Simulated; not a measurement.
Antifluorite Rb2S was calculated with PBEsol-D3(BJ) (PAW).

Settings: plane-wave cutoff 520 eV, 8×8×8 k mesh, Fermi–Dirac smearing 0.01 eV, scalar-relativistic PAW data made under PBE.

Response to compression and expansion:

| V (Å³/atom) | P (GPa) | direct gap at Γ (eV) | smallest gap on the k mesh (eV) |
|---|---|---|---|
| 33.361 | 1.44 | 2.863 | 2.237 |
| 34.071 | 0.91 | 2.783 | 2.195 |
| 34.781 | 0.43 | 2.706 | 2.155 |
| 35.491 | 0.00 | 2.633 | 2.115 |
| 36.201 | -0.38 | 2.562 | 2.076 |
| 36.911 | -0.73 | 2.495 | 2.037 |
| 37.620 | -1.03 | 2.430 | 2.000 |

The fundamental gap (2.11 eV at the equilibrium volume, with added k points) lies elsewhere than Γ–Γ.

Spin–orbit coupling is not included.

The program is an electronic-structure code.
